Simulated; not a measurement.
Consider this model of liquid or glassy (it is in mid-quench) B$_{40}$C$_{8}$H$_{12}$. The frame is taken from the quench, at a set temperature of 2320 K (mean kinetic temperature of the ramp that ends there 2436 K), run with the CHGNet potential and a short-range wall. The volume is set by the preparation, not predicted. It is a model cell: composition and starting density were chosen by hand, and all elements were melted together. Levels lie close to the Fermi energy in this frame, and no moments were tried. The stretch lasted under a few ps.

```yaml
crystal:
  lattice:
    - [7.93012, 0.00000, 0.00000]
    - [0.00000, 7.93012, 0.00000]
    - [0.00000, 0.00000, 7.93012]
  atoms:
    - { symbol: B, position: [0.82938, 0.15116, 0.28984] }
    - { symbol: B, position: [0.82626, 0.46110, 0.76675] }
    - { symbol: B, position: [0.78683, 0.25138, 0.46251] }
    - { symbol: B, position: [0.53740, 0.99415, 0.41432] }
    - { symbol: B, position: [0.29912, 0.94783, 0.38906] }
    - { symbol: B, position: [0.00496, 0.35666, 0.31458] }
    - { symbol: B, position: [0.43185, 0.60200, 0.05622] }
    - { symbol: B, position: [0.44769, 0.86762, 0.07493] }
    - { symbol: B, position: [0.54310, 0.98390, 0.64345] }
    - { symbol: B, position: [0.95320, 0.66845, 0.76794] }
    - { symbol: B, position: [0.64489, 0.79842, 0.31863] }
    - { symbol: B, position: [0.30513, 0.77846, 0.93306] }
    - { symbol: B, position: [0.70391, 0.96152, 0.74294] }
    - { symbol: B, position: [0.79310, 0.66498, 0.64432] }
    - { symbol: B, position: [0.44025, 0.16354, 0.56444] }
    - { symbol: B, position: [0.80698, 0.99161, 0.91569] }
    - { symbol: B, position: [0.91764, 0.84762, 0.58312] }
    - { symbol: B, position: [0.04524, 0.22539, 0.96798] }
    - { symbol: B, position: [0.72995, 0.03622, 0.53485] }
    - { symbol: B, position: [0.87051, 0.41485, 0.55826] }
    - { symbol: B, position: [0.49510, 0.84912, 0.79169] }
    - { symbol: B, position: [0.37915, 0.12084, 0.75647] }
    - { symbol: B, position: [0.27243, 0.46150, 0.55505] }
    - { symbol: B, position: [0.13228, 0.59801, 0.88279] }
    - { symbol: B, position: [0.82310, 0.47941, 0.24556] }
    - { symbol: B, position: [0.76240, 0.66619, 0.83862] }
    - { symbol: B, position: [0.58219, 0.68738, 0.91441] }
    - { symbol: B, position: [0.00211, 0.39572, 0.78811] }
    - { symbol: B, position: [0.66786, 0.28907, 0.25786] }
    - { symbol: B, position: [0.00936, 0.81254, 0.31568] }
    - { symbol: B, position: [0.79953, 0.93271, 0.36857] }
    - { symbol: B, position: [0.07517, 0.97895, 0.64223] }
    - { symbol: B, position: [0.66817, 0.41471, 0.41091] }
    - { symbol: B, position: [0.08335, 0.40659, 0.49671] }
    - { symbol: B, position: [0.15862, 0.26996, 0.78206] }
    - { symbol: B, position: [0.37063, 0.55996, 0.85722] }
    - { symbol: B, position: [0.51099, 0.49772, 0.49064] }
    - { symbol: B, position: [0.95936, 0.98618, 0.18819] }
    - { symbol: B, position: [0.94484, 0.58394, 0.44785] }
    - { symbol: B, position: [0.12954, 0.95001, 0.87799] }
    - { symbol: C, position: [0.39594, 0.35895, 0.46209] }
    - { symbol: C, position: [0.71751, 0.60528, 0.41624] }
    - { symbol: C, position: [0.23346, 0.45701, 0.75966] }
    - { symbol: C, position: [0.14448, 0.88600, 0.45554] }
    - { symbol: C, position: [0.11047, 0.30787, 0.14144] }
    - { symbol: C, position: [0.17546, 0.09129, 0.74314] }
    - { symbol: C, position: [0.45657, 0.90151, 0.26619] }
    - { symbol: C, position: [0.98196, 0.04702, 0.99637] }
    - { symbol: H, position: [0.35665, 0.31310, 0.34095] }
    - { symbol: H, position: [0.47023, 0.21400, 0.89204] }
    - { symbol: H, position: [0.64095, 0.16693, 0.20162] }
    - { symbol: H, position: [0.11820, 0.44923, 0.11229] }
    - { symbol: H, position: [0.03957, 0.84555, 0.72917] }
    - { symbol: H, position: [0.36605, 0.43594, 0.04205] }
    - { symbol: H, position: [0.45395, 0.63403, 0.52124] }
    - { symbol: H, position: [0.35123, 0.62379, 0.24210] }
    - { symbol: H, position: [0.22658, 0.28123, 0.15898] }
    - { symbol: H, position: [0.04532, 0.56460, 0.01755] }
    - { symbol: H, position: [0.79175, 0.52816, 0.08474] }
    - { symbol: H, position: [0.68310, 0.73507, 0.14600] }
```

Calculation: PBE, scalar-relativistic without spin-orbit coupling (plane waves to 420 eV, PAW). Sampling: one k-point at (1/4, 1/4, 1/4); Fermi-Dirac width 0.1 eV; no spin polarisation. One k-point is coarse where levels lie close to the Fermi energy, as here: forces can move by some tenths of an eV/Å on a denser mesh.

Q: What static pressure (without the ions' kinetic part) does the frame have on this sampling and cutoff?

A: 1.61 GPa

Q: Give the DFT forces beside those of the CHGNet potential, and the mean absolute difference of the components.

A: 
| atom | Fx | Fy | Fz | Fx CHGNet | Fy CHGNet | Fz CHGNet |
|---|---|---|---|---|---|---|
| B1 | 1.74 | -1.80 | -0.25 | 0.55 | -1.13 | -0.45 |
| B2 | -3.16 | 3.42 | -1.07 | -2.38 | 2.84 | -0.90 |
| B3 | -0.09 | -2.07 | 0.53 | -0.47 | -1.29 | 0.53 |
| B4 | -0.42 | 0.26 | 1.31 | -0.11 | 0.62 | 1.27 |
| B5 | 2.98 | -0.43 | -0.79 | 2.17 | 0.18 | -1.12 |
| B6 | -0.72 | -1.16 | -2.22 | -0.92 | -1.01 | -1.65 |
| B7 | -1.69 | 0.30 | 2.19 | -2.50 | -1.18 | 2.80 |
| B8 | -0.61 | -2.38 | -0.69 | 0.09 | -0.99 | -0.08 |
| B9 | -3.72 | 0.73 | -2.46 | -3.13 | 1.35 | -2.02 |
| B10 | 2.99 | -0.29 | 1.86 | 1.42 | -0.26 | 1.20 |
| B11 | 0.54 | -2.41 | -2.29 | 0.19 | -2.14 | -3.36 |
| B12 | -0.73 | 1.11 | -0.51 | -0.15 | 0.86 | -0.50 |
| B13 | 2.89 | -0.73 | 2.06 | 2.60 | -0.21 | 2.10 |
| B14 | -0.06 | -1.57 | -5.18 | 1.19 | -0.79 | -5.25 |
| B15 | 0.02 | 0.81 | -2.72 | -0.19 | 0.57 | -2.58 |
| B16 | 2.35 | -0.08 | -0.11 | 1.51 | 0.46 | 0.43 |
| B17 | -0.99 | 1.40 | -2.25 | -0.81 | 0.34 | -1.23 |
| B18 | -0.12 | 1.55 | 1.19 | -0.07 | 0.99 | 0.97 |
| B19 | 1.03 | 1.99 | 1.36 | 0.45 | 1.44 | 0.75 |
| B20 | 0.55 | -0.25 | 3.85 | 0.54 | -0.94 | 2.08 |
| B21 | -0.29 | 0.67 | 1.09 | -0.37 | -0.31 | 1.38 |
| B22 | 1.83 | 0.33 | 1.54 | 2.24 | 1.26 | 2.72 |
| B23 | -2.36 | 0.13 | 3.15 | -0.97 | 0.30 | 2.13 |
| B24 | -1.34 | 1.09 | -1.46 | -1.26 | 0.47 | -0.13 |
| B25 | -0.95 | 0.77 | -1.40 | -1.58 | -0.01 | -0.85 |
| B26 | -1.21 | -0.35 | 1.94 | -0.11 | -1.02 | 1.87 |
| B27 | -2.46 | -0.19 | 2.06 | -2.97 | 0.48 | 1.16 |
| B28 | 1.73 | -0.25 | 0.17 | 2.67 | -1.71 | 1.03 |
| B29 | 3.15 | 2.67 | 1.56 | 2.89 | 2.98 | 1.14 |
| B30 | -0.37 | 0.33 | 3.05 | 0.27 | 0.55 | 2.64 |
| B31 | 1.22 | -1.28 | -1.55 | 2.02 | -0.27 | -1.16 |
| B32 | -0.24 | -2.49 | -3.23 | 0.05 | -1.62 | -3.38 |
| B33 | 1.42 | -0.23 | -1.74 | 1.28 | -0.84 | -0.37 |
| B34 | -1.88 | 1.46 | -1.32 | -1.18 | 1.21 | 0.00 |
| B35 | 0.44 | 1.83 | 0.33 | 0.00 | 1.26 | 0.44 |
| B36 | -1.13 | 0.42 | 1.48 | -1.11 | 0.06 | 1.61 |
| B37 | -1.40 | 4.38 | 1.02 | -1.29 | 3.74 | 1.67 |
| B38 | -1.82 | -0.75 | 1.11 | -1.33 | 0.44 | 0.30 |
| B39 | 0.24 | 1.21 | -2.85 | -0.86 | 1.17 | -2.54 |
| B40 | -0.09 | -0.63 | 1.40 | -0.20 | 0.11 | 0.02 |
| C41 | -0.38 | -5.91 | 0.80 | 0.38 | -5.36 | 0.19 |
| C42 | 0.06 | 2.15 | -0.04 | 0.54 | 2.45 | -0.86 |
| C43 | 2.11 | 0.03 | -0.10 | 0.74 | 0.02 | -1.16 |
| C44 | -1.86 | 0.64 | 0.75 | -1.66 | 0.28 | 0.96 |
| C45 | -6.44 | 3.13 | -1.62 | -5.65 | 3.76 | -0.45 |
| C46 | 4.22 | 0.05 | 0.99 | 2.17 | -0.61 | 0.93 |
| C47 | -0.32 | 0.72 | 0.25 | -0.49 | -1.23 | 0.20 |
| C48 | -2.05 | -3.46 | -0.12 | -1.52 | -2.74 | -0.66 |
| H49 | 0.21 | 0.19 | -0.63 | 0.10 | -0.07 | -0.57 |
| H50 | -1.77 | -1.68 | -1.92 | -1.73 | -2.08 | -2.66 |
| H51 | -1.66 | -2.74 | -2.20 | -0.99 | -3.08 | -2.56 |
| H52 | 0.27 | -1.05 | 0.43 | 0.39 | -1.73 | 0.24 |
| H53 | 0.14 | -0.62 | 1.61 | 0.10 | -0.39 | 1.13 |
| H54 | 0.92 | 2.18 | -0.41 | 1.55 | 2.80 | -0.38 |
| H55 | -0.19 | 0.36 | 0.73 | -0.32 | 0.04 | 0.49 |
| H56 | 1.45 | -0.62 | -2.55 | 1.27 | -0.48 | -3.07 |
| H57 | 6.59 | -2.32 | 1.40 | 5.90 | -2.06 | 1.10 |
| H58 | 1.30 | 0.80 | -1.45 | 1.16 | 1.50 | -1.24 |
| H59 | 0.55 | -0.30 | 2.12 | 0.74 | -0.76 | 2.95 |
| H60 | -0.44 | 0.97 | 1.79 | -0.86 | 1.78 | 2.74 |
(forces in eV/Å)
Mean absolute difference 0.553 eV/Å against an r.m.s. DFT component of 1.84 eV/Å.
